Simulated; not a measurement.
This concerns the energy of the reaction as written. Reaction: cell B + C3H9Al (gas) → cell A + CH4 (gas). A negative value means that the right-hand side lies lower.

Cell A: a slab of composition C2H21AlO4Si48 built on Si (diamond, Fd-3m) (100), with 32 atoms on that crystal's sites, 76 atoms, rectangular cell of 15.47 × 7.74 Å (119.7 Å²), symmetry P1, 12.7 Å thick under 17 Å of vacuum, in-plane vectors held at the crystal's; planes from bottom to top: H8 | Si8 × 6 | H4O4 | AlH4 | C2H3 | H2; foreign atoms: 12 times H bound to 1 Si at 1.50 Å; OH bound through O to 1 Si at 1.68 Å; C2H7AlO2 bound through both of its O atoms to one Si each, the shorter O–Si bond at 1.63 Å; OH bound through O to 1 Si at 1.69 Å; spin state with PBE: run without spin, k-point mesh 2×3×1.
```
CELL_PARAMETERS angstrom
     15.47147     0.00000     0.00000
      0.00000     7.73573     0.00000
      0.00000     0.00000    29.55126
ATOMIC_POSITIONS crystal
  Si 0.01391 0.91215 0.32751
  Si 0.13950 0.99536 0.36757
  Si 0.13940 0.25480 0.41276
  Si 0.01425 0.25443 0.46159
  Si 0.01498 0.99544 0.50667
  Si 0.13975 0.91328 0.54838
  Si 0.01373 0.59769 0.32818
  Si 0.13976 0.51604 0.36818
  Si 0.13981 0.75686 0.41622
  Si 0.01437 0.75328 0.45923
  Si 0.01425 0.51245 0.50720
  Si 0.13949 0.59557 0.54763
  Si 0.26329 0.91181 0.32577
  Si 0.38867 0.99326 0.36636
  Si 0.38827 0.25401 0.41097
  Si 0.26494 0.25419 0.46136
  Si 0.26557 0.99741 0.50809
  Si 0.39529 0.90888 0.54425
  Si 0.26262 0.59708 0.32542
  Si 0.38775 0.51322 0.36570
  Si 0.38792 0.75215 0.41419
  Si 0.26523 0.75504 0.45954
  Si 0.26429 0.51260 0.50682
  Si 0.39064 0.59309 0.54633
  Si 0.51463 0.91107 0.32627
  Si 0.63996 0.99385 0.36685
  Si 0.64070 0.25407 0.41168
  Si 0.51396 0.25363 0.45889
  Si 0.51649 0.99107 0.50151
  Si 0.63265 0.91228 0.54942
  Si 0.51477 0.59634 0.32639
  Si 0.64095 0.51389 0.36660
  Si 0.64106 0.75349 0.41493
  Si 0.51402 0.74577 0.45615
  Si 0.51509 0.50889 0.50545
  Si 0.63835 0.59465 0.54714
  Si 0.76519 0.91196 0.32625
  Si 0.88890 0.99556 0.36805
  Si 0.88845 0.25471 0.41330
  Si 0.76366 0.25246 0.46252
  Si 0.76180 0.99745 0.51027
  Si 0.89084 0.91348 0.54838
  Si 0.76578 0.59731 0.32606
  Si 0.88842 0.51659 0.36894
  Si 0.88796 0.75775 0.41695
  Si 0.76317 0.75734 0.46091
  Si 0.76378 0.51235 0.50727
  Si 0.88897 0.59570 0.54768
  H  0.01364 0.97538 0.27941
  O  0.14462 0.99140 0.60140
  H  0.01315 0.53185 0.28031
  H  0.14016 0.53251 0.59578
  H  0.26202 0.97798 0.27795
  O  0.41475 0.98711 0.59919
  H  0.25958 0.53211 0.27750
  H  0.39150 0.53687 0.59501
  H  0.51488 0.97478 0.27821
  O  0.61088 0.97971 0.60030
  H  0.51549 0.53283 0.27830
  H  0.63594 0.52837 0.59492
  H  0.76642 0.97789 0.27839
  O  0.90489 0.98956 0.60139
  H  0.76859 0.53171 0.27819
  H  0.88963 0.53319 0.59590
  H  0.08930 0.99801 0.61689
  H  0.36372 0.98874 0.61849
  H  0.85501 0.98203 0.62119
  Al 0.52423 0.01275 0.63878
  C  0.50739 0.82150 0.68183
  H  0.55939 0.82122 0.70731
  H  0.44641 0.83298 0.70086
  H  0.50775 0.69284 0.66596
  C  0.51301 0.25456 0.65843
  H  0.51308 0.34614 0.62996
  H  0.45355 0.27800 0.67799
  H  0.56724 0.29141 0.68058
```

Cell B: a slab of composition Si48H16O4 built on Si (diamond, Fd-3m) (100), with 32 atoms on that crystal's sites, 68 atoms, rectangular cell of 15.47 × 7.74 Å (119.7 Å²), symmetry P1, 10.0 Å thick under 16 Å of vacuum, in-plane vectors held at the crystal's; planes from bottom to top: H8 | Si8 × 6 | H4O4 | H4, its two faces unlike (dipole correction applied); foreign atoms: 12 times H bound to 1 Si at 1.50 Å; four times OH bound through O to 1 Si at 1.68 Å; spin state with PBE: run without spin, k-point mesh 2×3×1.
```yaml
crystal:
  lattice:
    - [15.47147, 0.00000, 0.00000]
    - [0.00000, 7.73573, 0.00000]
    - [0.00000, 0.00000, 26.11701]
  atoms:
    - { symbol: Si, position: [0.99892, 0.90753, 0.36613] }
    - { symbol: Si, position: [0.12391, 0.99018, 0.41226] }
    - { symbol: Si, position: [0.12384, 0.25020, 0.46311] }
    - { symbol: Si, position: [0.99881, 0.24955, 0.51848] }
    - { symbol: Si, position: [0.99932, 0.99094, 0.56987] }
    - { symbol: Si, position: [0.12464, 0.90874, 0.61631] }
    - { symbol: Si, position: [0.99894, 0.59292, 0.36612] }
    - { symbol: Si, position: [0.12394, 0.51056, 0.41231] }
    - { symbol: Si, position: [0.12401, 0.75052, 0.46691] }
    - { symbol: Si, position: [0.99903, 0.74843, 0.51601] }
    - { symbol: Si, position: [0.99889, 0.50739, 0.57015] }
    - { symbol: Si, position: [0.12386, 0.59117, 0.61593] }
    - { symbol: Si, position: [0.24892, 0.90753, 0.36613] }
    - { symbol: Si, position: [0.37391, 0.99018, 0.41226] }
    - { symbol: Si, position: [0.37384, 0.25020, 0.46311] }
    - { symbol: Si, position: [0.24881, 0.24955, 0.51848] }
    - { symbol: Si, position: [0.24932, 0.99094, 0.56987] }
    - { symbol: Si, position: [0.37464, 0.90874, 0.61631] }
    - { symbol: Si, position: [0.24894, 0.59292, 0.36612] }
    - { symbol: Si, position: [0.37394, 0.51056, 0.41231] }
    - { symbol: Si, position: [0.37401, 0.75052, 0.46691] }
    - { symbol: Si, position: [0.24903, 0.74843, 0.51601] }
    - { symbol: Si, position: [0.24889, 0.50739, 0.57015] }
    - { symbol: Si, position: [0.37386, 0.59117, 0.61593] }
    - { symbol: Si, position: [0.49892, 0.90753, 0.36613] }
    - { symbol: Si, position: [0.62391, 0.99018, 0.41226] }
    - { symbol: Si, position: [0.62384, 0.25020, 0.46311] }
    - { symbol: Si, position: [0.49881, 0.24955, 0.51848] }
    - { symbol: Si, position: [0.49932, 0.99094, 0.56987] }
    - { symbol: Si, position: [0.62464, 0.90874, 0.61631] }
    - { symbol: Si, position: [0.49894, 0.59292, 0.36612] }
    - { symbol: Si, position: [0.62394, 0.51056, 0.41231] }
    - { symbol: Si, position: [0.62401, 0.75052, 0.46691] }
    - { symbol: Si, position: [0.49903, 0.74843, 0.51601] }
    - { symbol: Si, position: [0.49889, 0.50739, 0.57015] }
    - { symbol: Si, position: [0.62386, 0.59117, 0.61593] }
    - { symbol: Si, position: [0.74892, 0.90753, 0.36613] }
    - { symbol: Si, position: [0.87391, 0.99018, 0.41226] }
    - { symbol: Si, position: [0.87384, 0.25020, 0.46311] }
    - { symbol: Si, position: [0.74881, 0.24955, 0.51848] }
    - { symbol: Si, position: [0.74932, 0.99094, 0.56987] }
    - { symbol: Si, position: [0.87464, 0.90874, 0.61631] }
    - { symbol: Si, position: [0.74894, 0.59292, 0.36612] }
    - { symbol: Si, position: [0.87394, 0.51056, 0.41231] }
    - { symbol: Si, position: [0.87401, 0.75052, 0.46691] }
    - { symbol: Si, position: [0.74903, 0.74843, 0.51601] }
    - { symbol: Si, position: [0.74889, 0.50739, 0.57015] }
    - { symbol: Si, position: [0.87386, 0.59117, 0.61593] }
    - { symbol: H, position: [0.99889, 0.97224, 0.31185] }
    - { symbol: O, position: [0.13189, 0.98701, 0.67633] }
    - { symbol: H, position: [0.99892, 0.52827, 0.31183] }
    - { symbol: H, position: [0.12389, 0.52917, 0.67054] }
    - { symbol: H, position: [0.24889, 0.97224, 0.31185] }
    - { symbol: O, position: [0.38189, 0.98701, 0.67633] }
    - { symbol: H, position: [0.24892, 0.52827, 0.31183] }
    - { symbol: H, position: [0.37389, 0.52917, 0.67054] }
    - { symbol: H, position: [0.49889, 0.97224, 0.31185] }
    - { symbol: O, position: [0.63189, 0.98701, 0.67633] }
    - { symbol: H, position: [0.49892, 0.52827, 0.31183] }
    - { symbol: H, position: [0.62389, 0.52917, 0.67054] }
    - { symbol: H, position: [0.74889, 0.97224, 0.31185] }
    - { symbol: O, position: [0.88189, 0.98701, 0.67633] }
    - { symbol: H, position: [0.74892, 0.52827, 0.31183] }
    - { symbol: H, position: [0.87389, 0.52917, 0.67054] }
    - { symbol: H, position: [0.07779, 0.99036, 0.69518] }
    - { symbol: H, position: [0.32779, 0.99036, 0.69518] }
    - { symbol: H, position: [0.57779, 0.99036, 0.69518] }
    - { symbol: H, position: [0.82779, 0.99036, 0.69518] }
```

Reference: an isolated CH4 molecule (singlet) in a box of 12 × 12 × 13 Å.

Reference: an isolated C3H9Al molecule (singlet) in a box of 15 × 16 × 14 Å.
```xyz
13

Al     0.0001    -0.0100    -0.0010
C      1.9700     0.0112    -0.0137
H      2.3977    -0.8737    -0.5078
H      2.3841     0.9073    -0.4997
H      2.3582     0.0097     1.0191
C     -0.9883     1.6942     0.0030
H     -0.8625     2.2207    -0.9576
H     -2.0680     1.5705     0.1675
H     -0.6074     2.3814     0.7751
C     -0.9816    -1.7178     0.0096
H     -1.5150    -1.8648    -0.9444
H     -0.3319    -2.5922     0.1565
H     -1.7554    -1.7366     0.7933
```

All numbers come from an electronic-structure code, plane waves with PAW, the program's default PAW set, cutoff 420 eV, 500 eV for r2SCAN. The structures are at rest with PBE, within the held lattices; other levels are single points on them. HSE06 runs on coarser k-point meshes, mended by the PBE difference between the two meshes. Neutral cells; Fermi-Dirac smearing of at most 0.05 eV in the solids, energies taken to zero width. The lattices are those relaxed with PBE or held as stated, so at other levels the solids can be strained, which adds to the spread. Larger cells are relaxed from a start prepared with the learned potential CHGNet, on a coarser mesh till forces fall under 0.03 eV/Å, which some starts already meet. A dispersion term (D3(BJ), or D4 for r2SCAN) was computed beside these levels and is taken off wherever the name lacks it. No zero-point or thermal terms. The structures are the rest points that the relaxations reached, not proven lowest. No correction for cell size.

### Question
What is the computed value (HSE06)?

### Answer
-2.17 eV, for cell B + C3H9Al (gas) → cell A + CH4 (gas).

### Question
List the value at the remaining levels and say how far they part.

### Answer
| Level | value (eV) | less HSE06 |
|---|---|---|
| PBE | -2.10 | 0.07 |
| r2SCAN | -2.39 | -0.22 |

The levels span 0.29 eV, from r2SCAN (-2.39) to PBE (-2.10).
